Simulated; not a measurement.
Consider the energy of one form of La over another. The value is E(A) − E(B), in meV per atom.

A: La (diamond, Fd-3m), 2 atoms in the cell; this is a structure built by hand that this text hasn't matched to a measured one, k-point mesh 14×14×14 on the run's own vectors.
```yaml
crystal:
  lattice:
    - [0.00000, 3.34409, 3.34409]
    - [3.34409, 0.00000, 3.34409]
    - [3.34409, 3.34409, 0.00000]
  atoms:
    - { symbol: La, position: [0.00000, 0.00000, 0.00000] }
    - { symbol: La, position: [0.25000, 0.25000, 0.25000] }
```

B: La (P6₃/mmc), 4 atoms in the cell, k-point mesh 18×18×6 on the run's own vectors.
```xyz
4
Lattice="3.7696 0.0000 0.0000 -1.8848 3.2645 0.0000 0.0000 0.0000 12.1190" Properties=species:S:1:pos:R:3 pbc="T T T"
La     0.0000     0.0000     0.0000
La     0.0000     0.0000     6.0595
La     0.0000     2.1764     3.0297
La     1.8848     1.0882     9.0892
```

Plane-wave PAW calculations with the program, its default PAW set, cutoff 420 eV. The structures are at rest with PBE. Neutral cells; Fermi-Dirac smearing of at most 0.10 eV in the solids, energies taken to zero width. A dispersion term (D3(BJ), or D4 for r2SCAN) was computed beside these levels and is taken off wherever the name lacks it. Static lattices, no vibrational contributions. Spin-orbit coupling is left out. No phonons were computed, so the higher form may be unstable once its symmetry is let go.

Q: Estimate the value that PBE returns for this input.

A: 1013 meV/atom for A less B, so La (P6₃/mmc) (B) lies lower.
